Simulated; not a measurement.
A geometry from early in the relaxation of Cl on the 1x1 (0001) surface of hcp Sc, one in a 2x2 cell, started at the site 'bridge Sc-Sc (span 3.3 Å)'.

```yaml
crystal:
  lattice:
    - [6.63969, 0.00000, 0.00000]
    - [-3.31984, 5.75014, 0.00000]
    - [0.00000, 0.00000, 27.00000]
  atoms:
    - { symbol: Sc, position: [0.33333, 0.16667, 0.35876] }
    - { symbol: Sc, position: [0.33333, 0.66667, 0.35876] }
    - { symbol: Sc, position: [0.83333, 0.16667, 0.35876] }
    - { symbol: Sc, position: [0.83333, 0.66667, 0.35876] }
    - { symbol: Sc, position: [0.16667, 0.33333, 0.45150] }
    - { symbol: Sc, position: [0.16667, 0.83333, 0.45150] }
    - { symbol: Sc, position: [0.66667, 0.33333, 0.45150] }
    - { symbol: Sc, position: [0.66667, 0.83333, 0.45150] }
    - { symbol: Sc, position: [0.33225, 0.16612, 0.54902] }
    - { symbol: Sc, position: [0.33366, 0.66683, 0.54833] }
    - { symbol: Sc, position: [0.83383, 0.16806, 0.54932] }
    - { symbol: Sc, position: [0.83383, 0.66578, 0.54932] }
    - { symbol: Sc, position: [0.16686, 0.33609, 0.64263] }
    - { symbol: Sc, position: [0.16686, 0.83078, 0.64263] }
    - { symbol: Sc, position: [0.66435, 0.33217, 0.63985] }
    - { symbol: Sc, position: [0.66789, 0.83394, 0.63990] }
    - { symbol: Cl, position: [0.16467, 0.08234, 0.71707] }
```

Set-up: 17 atoms, 7.6 Å thick at the start under the adsorbate (thin: gaps and levels are the slab's own); mesh 5x5x1; 0.1 eV smearing; dipole correction on; one frame; symmetry of the start imposed; no spin, no spin-orbit, no U, no dispersion correction.

**Question.** Which of the free atoms feel forces over three tenths of the largest in PBE, and what are they? Held atoms (counted from 1): 1, 2, 3, 4, 5, 6, 7, 8.

**Answer.** 

| atom | Fx (eV/Å) | Fy | Fz |
|---|---|---|---|
| Cl17 | -0.02 | -0.01 | -0.44 |
| Sc13 | 0.09 | -0.17 | 0.24 |
| Sc14 | -0.10 | 0.16 | 0.24 |
